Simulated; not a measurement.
# CsPbCl3 under a change: tensor shear ε_xy = +0.33 %

Take CsPbCl₃ in the cubic perovskite structure (space group Pm-3m, No. 221; a = 5.6188 Å) as the base. Axes: x, y, z lie along the cube axes.

The change: a pure shear with ε_xy = ε_yx = 0.0033, atoms relaxed at fixed cell.

The values are results of DFT with PBEsol, PAW potentials and a 420 eV plane-wave cutoff, no spin-orbit coupling, not measurements. Settings: 6×6×6 k-points, 0.05 eV Fermi–Dirac smearing.

```tsv
quantity	base	changed	shift
volume per atom	35.48 Å³	35.48 Å³	0.00 Å³
space group	Pm-3m (No. 221)	Cmmm (No. 65)	–
shortest interatomic distance	2.809 Å	2.809 Å	0.000 Å
energy relative to the base (free energy F)	0 meV/atom	0.0 meV/atom	0.0 meV/atom
band gap	1.83 eV	1.82 eV	-0.01 eV
gap character	–	direct at T	–
hole mass	0.17 mₑ (at R)	0.17 mₑ (at T, the base's R)	–
valley order (the lowest conduction-band minima on the path, energy above the VBM, named in the base's zone)	R along ⟨111⟩ 1.83 eV; Γ 3.24 eV	R along [111] 1.82 eV; Γ 3.24 eV	–
stress (xx, yy, zz, yz, xz, xy; compression positive)	–	(0.00, 0.00, 0.00, 0.00, 0.00, -0.03) GPa	–
```

Final structure:

```yaml
crystal:
  lattice:
    - [5.61875, 0.01854, 0.00000]
    - [0.01854, 5.61875, 0.00000]
    - [0.00000, 0.00000, 5.61875]
  atoms:
    - { symbol: Cs, position: [0.00000, 0.00000, 0.00000] }
    - { symbol: Pb, position: [0.50000, 0.50000, 0.50000] }
    - { symbol: Cl, position: [0.50000, 0.00000, 0.50000] }
    - { symbol: Cl, position: [0.00000, 0.50000, 0.50000] }
    - { symbol: Cl, position: [0.50000, 0.50000, 0.00000] }
```

Spin-orbit coupling, missing from the scalar runs, can matter with Pb. The cells carry an imposed strain or load. Masses are band curvatures over ±0.01 Å⁻¹ around the edge. Stability against distortions was not tested. Many cubic perovskites are stable only at high temperature; tilts and polar distortions were not tested. This is not the structure that CsPbCl3 has at room temperature and ambient pressure. k-point labels follow each cell's own Brillouin zone.
